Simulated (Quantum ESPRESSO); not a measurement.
Output of a Quantum ESPRESSO run (abridged):

```
     G-vector sticks info
     --------------------
     sticks:   dense  smooth     PW     G-vecs:    dense   smooth      PW
     Sum        2077    1663    499                62847    44975    7119

     bravais-lattice index     =            7
     lattice parameter (alat)  =      12.2925  a.u.
     unit-cell volume          =    1313.4256 (a.u.)^3
     number of atoms/cell      =            4
     number of atomic types    =            2
     number of electrons       =        42.00
     number of Kohn-Sham states=           25
     kinetic-energy cutoff     =      40.0000  Ry
     charge density cutoff     =     200.0000  Ry
     scf convergence threshold =      1.0E-10
     mixing beta               =       0.7000
     number of iterations used =            8  plain     mixing
     Exchange-correlation=  SLA  PZ   NOGX NOGC
                           (   1   1   0   0   0   0   0)

     crystal axes: (cart. coord. in units of alat)
               a(1) = (   0.500000  -0.500000   0.707107 )
               a(2) = (   0.500000   0.500000   0.707107 )
               a(3) = (  -0.500000  -0.500000   0.707107 )

     reciprocal axes: (cart. coord. in units 2 pi/alat)
               b(1) = (  1.000000 -1.000000  0.000000 )
               b(2) = (  0.000000  1.000000  0.707107 )
               b(3) = ( -1.000000  0.000000  0.707107 )

     ./cs_lda_v1.uspp.F.UPF
     Pseudo is Ultrasoft + core correction, Zval =  9.0
     Using radial grid of  905 points,  6 beta functions with:
     Q(r) pseudized with  6 coefficients,  rinner =    1.500   1.500   1.500
                                                       1.500   1.500

     ./sb_lda_v1.4.uspp.F.UPF
     Pseudo is Ultrasoft + core correction, Zval = 15.0
     Using radial grid of  891 points,  6 beta functions with:
     Q(r) pseudized with  8 coefficients,  rinner =    1.350   1.350   1.350
                                                       1.350   1.350

     atomic species   valence    mass     pseudopotential
     Cs                9.00   132.90550     Cs( 1.00)
     Sb               15.00   121.76000     Sb( 1.00)

      4 Sym. Ops. (no inversion) found

   Cartesian axes

     site n.     atom                  positions (alat units)
         1        Cs     tau(   1) = (   0.0000000  -1.5000000   1.0606602  )
         2        Cs     tau(   2) = (   0.0000000  -0.5000000   0.3535534  )
         3        Cs     tau(   3) = (   0.0054350  -1.0054350   0.7071068  )
         4        Sb     tau(   4) = (   0.0000000   0.0000000   0.0000000  )

     number of k points=     5  Fermi-Dirac smearing, width (Ry)=  0.0015
                       cart. coord. in units 2pi/alat
        k(    1) = (   0.0000000   0.0000000   0.0000000), wk =   0.2500000
        k(    2) = (   0.5000000   0.0000000  -0.3535534), wk =   1.0000000
        k(    3) = (   0.5000000  -0.5000000  -0.7071068), wk =   0.2500000
        k(    4) = (   0.0000000   0.0000000  -0.7071068), wk =   0.2500000
        k(    5) = (  -0.5000000  -0.5000000  -0.7071068), wk =   0.2500000

     Dense  grid:    62847 G-vectors     FFT dimensions: (  60,  60,  60)

     Smooth grid:    44975 G-vectors     FFT dimensions: (  50,  50,  50)

     Initial potential from superposition of free atoms

     starting charge      40.9045, renormalised to      42.0000

     Self-consistent Calculation

     iteration #  1     ecut=    40.00 Ry     beta= 0.70
     Davidson diagonalization with overlap
     ethr =  1.00E-02,  avg # of iterations =  2.0

     total energy              =    -373.53813750 Ry
     estimated scf accuracy    <       0.70729403 Ry

     iteration #  2     ecut=    40.00 Ry     beta= 0.70
     Davidson diagonalization with overlap
     ethr =  1.68E-03,  avg # of iterations =  4.0

     total energy              =    -373.48431810 Ry
     estimated scf accuracy    <       0.86597948 Ry

     iteration #  3     ecut=    40.00 Ry     beta= 0.70
     Davidson diagonalization with overlap
     ethr =  1.68E-03,  avg # of iterations =  2.2

     total energy              =    -373.77173666 Ry
     estimated scf accuracy    <       0.09982981 Ry

   [... 8 blocks of this kind left out ...]

     iteration # 12     ecut=    40.00 Ry     beta= 0.70
     Davidson diagonalization with overlap
     ethr =  1.71E-11,  avg # of iterations =  2.6

     total energy              =    -373.77300013 Ry
     estimated scf accuracy    <          1.2E-10 Ry

     iteration # 13     ecut=    40.00 Ry     beta= 0.70
     Davidson diagonalization with overlap
     ethr =  2.95E-13,  avg # of iterations =  4.8

     End of self-consistent calculation

          k = 0.0000 0.0000 0.0000 (  5601 PWs)   bands (ev):

   -20.9257 -20.9256 -20.9256 -20.9221 -20.9220 -17.6433 -16.6919 -16.6509
    -4.5233  -4.5233  -4.5204  -3.6683  -3.6668  -3.6668  -3.2425  -3.2418
    -3.2418  -1.3263   5.5662   5.5662   5.5667   6.4152   6.9767   6.9796
     8.9939

          k = 0.5000 0.0000-0.3536 (  5600 PWs)   bands (ev):

   -20.9257 -20.9256 -20.9256 -20.9221 -20.9220 -17.6292 -16.6833 -16.6768
    -4.5958  -4.5942  -4.5762  -3.5409  -3.5401  -3.5371  -3.4301  -3.2911
    -3.2905  -1.0897   5.1186   5.4930   5.4931   8.0652   8.3890   8.3902
     8.6792

   [... 3 blocks of this kind left out ...]

     the Fermi energy is     6.2165 ev

!    total energy              =    -373.77300013 Ry
     estimated scf accuracy    <          2.3E-11 Ry
     smearing contrib. (-TS)   =      -0.00000042 Ry
     internal energy E=F+TS    =    -373.77299971 Ry

     The total energy is F=E-TS. E is the sum of the following terms:
     one-electron contribution =    -131.17091385 Ry
     hartree contribution      =      81.66159584 Ry
     xc contribution           =    -133.90678784 Ry
     ewald contribution        =    -190.35689387 Ry

     convergence has been achieved in  13 iterations

     Forces acting on atoms (cartesian axes, Ry/au):

     atom    1 type  1   force =     0.00052485   -0.00052485    0.00000000
     atom    2 type  1   force =     0.00052485   -0.00052485    0.00000000
     atom    3 type  1   force =    -0.00016228    0.00016228    0.00000000
     atom    4 type  2   force =    -0.00088741    0.00088741    0.00000000

     Total force =     0.001652     Total SCF correction =     0.000002

          total   stress  (Ry/bohr**3)                   (kbar)     P=      -13.50
  -0.00009176  -0.00000000   0.00000000          -13.50       -0.00        0.00
  -0.00000000  -0.00009176  -0.00000000           -0.00      -13.50       -0.00
   0.00000000  -0.00000000  -0.00009176            0.00       -0.00      -13.50

   JOB DONE.
```

**Question.** Reconstruct the input of this run.

**Answer.** Other spellings and defaults could give the same log, and not every line can be read from it. The input that was run (DFT, LDA (PZ), plane waves, GBRV 1.5 ultrasoft (LDA) pseudopotentials):

```fortran
&control
    calculation = 'scf',
    prefix = 'scf',
    outdir = './work',
    pseudo_dir = './',
    tprnfor = .true.,
    tstress = .true.,
/
&system
    ibrav = 7,
    celldm(1) = 12.2924984401,
    celldm(3) = 1.414213562373,
    nat = 4,
    ntyp = 2,
    ecutwfc = 40,
    ecutrho = 200,
    occupations = 'smearing',
    smearing = 'fermi-dirac',
    degauss = 0.00147,
/
&electrons
    conv_thr = 1.0d-10,
    mixing_beta = 0.7,
/
ATOMIC_SPECIES
Cs   132.9055  cs_lda_v1.uspp.F.UPF
Sb   121.7600  sb_lda_v1.4.uspp.F.UPF
ATOMIC_POSITIONS angstrom
Cs    0.0000000000   -9.7573650594    6.8994990000
Cs    0.0000000000   -3.2524550198    2.2998330000
Cs    0.0353541861   -6.5402642256    4.5996660000
Sb    0.0000000000    0.0000000000    0.0000000000
K_POINTS automatic
2 2 2  0 0 0
```

The starting cell comes from a database of computed structures (which also holds hypothetical and non-ambient phases and stackings), without a prior relaxation at this level. Its lattice was rescaled by up to half a per cent. One atom was moved a little off its site on purpose.
